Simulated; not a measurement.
InP (F-43m), r2SCAN with spin-orbit coupling, rigid bands. Band gap 1.00 eV, N_c = 5.56e17 cm⁻³ and N_v = 2.51e19 cm⁻³ at 300 K, conductivity masses of 0.0838 mₑ (electrons) and 0.567 mₑ (holes). Take k_BT = 0.02585 eV.

Question: Find the intrinsic carrier density and the intrinsic Fermi level.

Answer: n_i = √(N_c N_v) exp(−E_g/2k_BT) = 3.74e18 × exp(−19.34) = 1.5e10 cm⁻³. The level lies (k_BT/2) ln(N_v/N_c) = 49 meV from mid-gap (positive towards the conduction band). Each 0.1 eV added to the gap lowers n_i by a factor of 6.9.

Question: What thermal injection velocity √(2k_BT/πm) limits a ballistic channel?

Answer: 1.86e7 cm/s for electrons and 7.15e6 cm/s for holes, a ratio of √(m_h/m_e) = 2.60, for dilute carriers.

Question: A film of it is 5 nm thick. Estimate the confinement energies in an infinite well.

Answer: ħ²π²/(2m t²) = 0.376 eV·nm²/(m/mₑ × t²) gives 179 meV for electrons and 26.5 meV for holes, so the gap would widen to about 1.21 eV. Finite barriers and nonparabolic bands lower this, and with several valleys or bands the heaviest mass along the normal sets the lowest level, not this average.

Rigid bands with the computed gap; masses take one relaxation time for all states.
